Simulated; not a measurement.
# Step by step: formation energy of CdTe (P3₂21) from the elements

Subject: the formation energy of CdTe (P3₂21) from the elements. Reaction: Te (P3₁21) + Cd (hcp) → CdTe (P3₂21). Negative: the products are lower in energy. The value is per atom of the solid.

CdTe (P3₂21), 6 atoms in the cell; this is a structure built by hand that this text hasn't matched to a measured one. Conventional cell: a = 4.493 Å, b = 4.493 Å, c = 10.376 Å, α = 90.00°, β = 90.00°, γ = 120.00°.

The program with PAW potentials; structures come from PBE+D3(BJ) relaxations, nuclei static, no net charge. The program runs with its default PAW set. Other levels take these structures, unless marked own geometry. The lattices are those relaxed with PBE+D3(BJ), so at other levels the solids can be strained, which adds to the spread. The runs are scalar-relativistic, without spin-orbit coupling.

Total energies of the cells in eV, at zero smearing width. They compare only within one column; the weights balance every element.

```tsv
cell	atoms	weight	r2SCAN+D4	r2SCAN+D4 (own geometry)
CdTe (P3₂21)	6	+1	-45792.63387	-45792.66102
Te (P3₁21)	3	−1	-20984.87285	-20984.93175
Cd (hcp)	2	−3/2	-16536.63719	-16536.64240
```

r2SCAN+D4: (-45792.63387) − (-20984.87285) − 3/2 × (-16536.63719) = -2.805 eV; dividing by 6 atoms gives -0.47 eV/atom.

r2SCAN+D4 (own geometry): (-45792.66102) − (-20984.93175) − 3/2 × (-16536.64240) = -2.766 eV; dividing by 6 atoms gives -0.46 eV/atom.

What follows from the r2SCAN+D4 value: A formula unit of CdTe has 2 atoms, so it forms with -0.4675 × 2 = -0.935 eV, or -90.2 kJ/mol at 96.485 kJ/mol per eV.
